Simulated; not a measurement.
Functionals compared on OH on the 1x1 (100) surface of rock-salt TiC (cut with top plane C + Ti), one in a 2x2 cell, started at the site 'top Ti', in the program (plane waves, PAW). The structure was relaxed with PBE; the other rows are single points on it, each with its references at the same level. Cutoff 420 eV (500 eV for r2SCAN).

Set-up: 34 atoms, 6.6 Å thick at the start under the adsorbate (thin: gaps and levels are the slab's own); mesh 5x5x1; 0.1 eV smearing; dipole correction on; 16 atoms held, the rest relaxed; symmetry of the start imposed; spin-polarised, no spin-orbit, no U, no dispersion correction. The starting moment vanished. At the end it is bonded to Ti. In PBE it is, or lies within 0.03 eV of, the lowest of the starts that converged. These notes are the PBE run's. r2SCAN: The program's check for a lower electronic state was not made. Adsorption energies are against H2O(g) − ½ H2(g). A negative adsorption energy means that the adsorbate is more stable on the surface than in its reference.

```json
[
 {"functional": "PBE", "adsorption energy (eV)": "0.57", "work function of the top face (eV)": "4.94", "change of the work function (eV)": "0.49", "magnetic moment of the cell (μB)": "0.00", "rough cost of the single point": "–"},
 {"functional": "RPBE", "adsorption energy (eV)": "0.65", "work function of the top face (eV)": "4.83", "change of the work function (eV)": "0.54", "magnetic moment of the cell (μB)": "0.00", "rough cost of the single point": "very roughly 9 core-minutes"},
 {"functional": "r2SCAN", "adsorption energy (eV)": "0.41", "work function of the top face (eV)": "5.09", "change of the work function (eV)": "0.57", "magnetic moment of the cell (μB)": "0.00", "rough cost of the single point": "very roughly 20 core-minutes"}
]
```

The program is a quantum-chemistry and plane-wave code.
